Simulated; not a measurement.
Migration barriers: Ge-vacancy pair in zinc-blende InP, charge state -2

System: Ge-vacancy pair (Ge on one host In site, one In site vacant) in zinc-blende InP (charge state -2). Method: PBE, PAW (plane waves to 420 eV).

64-site cell at the relaxed PBE lattice, one k-point at (0.250, 0.250, 0.250), smearing 0.05 eV, spin-restricted, no finite-size correction. Static, classical nuclei. PBE gaps are too small, and in this host the defect's levels may merge with the bands. The charge state is imposed; whether it is stable for some Fermi level was not computed. Forms of the defect that were not tried may lie lower.

Barriers: single points on a 2×2×2 k-point mesh shifted by half a step at the bands' geometries (they differ from the bands' own by up to 0.08 eV, and are uncertain by about as much).

| Route | Start site over the lowest site run (eV) | Hop (Å) | Forward barrier (eV) | Backward barrier (eV) | Neighbours at the start | Neighbours at the saddle | Saddle order | Forward, on the band's own sampling (eV) |
|---|---|---|---|---|---|---|---|---|
| one In atom jumps into the vacancy from a nearby In site (Ge-vacancy distance between ideal sites 4.21 Å throughout) | 0.00 | 3.91 | 1.39 | 1.39 | P at 2.53, P at 2.61, P at 2.63, P at 2.67 Å | P at 2.48, P at 2.72, P at 2.77, P at 3.10, P at 3.11 Å | not checked | 1.41 |
| one In atom jumps into the vacancy from a nearby In site (Ge-vacancy distance between ideal sites 4.21 → 8.43 Å) | 0.00 | 3.98 | 1.48 | 1.28 | P at 2.56, P at 2.63, 2 P at 2.64 Å | P at 2.51, 2 P at 2.80, 2 P at 3.06 Å | not checked, on a symmetry element | 1.40 |
| one In atom jumps into the vacancy from a nearby In site (Ge-vacancy distance between ideal sites 4.21 Å throughout) | 0.00 | 3.94 | 1.55 | 1.55 | 2 P at 2.60, P at 2.61, P at 2.63 Å | P at 2.55, P at 2.74, P at 2.79, P at 3.02, P at 3.13 Å | not checked | 1.46 |

Paths come from climbing-image nudged elastic band runs.  A band can be held on a symmetry element, so unchecked saddle points there may be too high.

The whole set of runs took roughly 9 core-hours.
